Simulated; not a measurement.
# Smallest direct gap on the k points sampled of cubic perovskite PbTiO3 (cubic high-temperature phase) at several levels of theory

No measured value is used here.

```
level (code)         value (eV)  cell (Å³/atom)
-------------------  ----------  --------------
LDA+SOC           1.54           12.14
PBE+SOC           1.64           12.48
PBEsol+SOC        1.55           12.04
RPBE              1.66           12.14
r²SCAN+SOC        1.90           12.18
HSE06+SOC         2.71           12.14
r²SCAN0           3.71           12.14
```

Computed values are for a static lattice. Spin–orbit coupling is included only where a level's name says +SOC; with heavier elements it mostly lowers gaps and can invert bands.  PBE+SOC, PBEsol+SOC, r²SCAN+SOC: the relaxation could not lower the start's symmetry, so the cell can be a saddle point above a distorted one. Values are at a fixed cell, not relaxed at this level and not confirmed as the measured one; PBE+SOC at the level's own equilibrium cell; PBEsol+SOC at the level's own equilibrium cell; r²SCAN+SOC at the level's own equilibrium cell. Cutoffs and k meshes differ between the levels. The program's density-functional and Hartree–Fock values are scalar-relativistic unless marked +SOC, with PAW data made under PBE.

The program is a first-principles code.
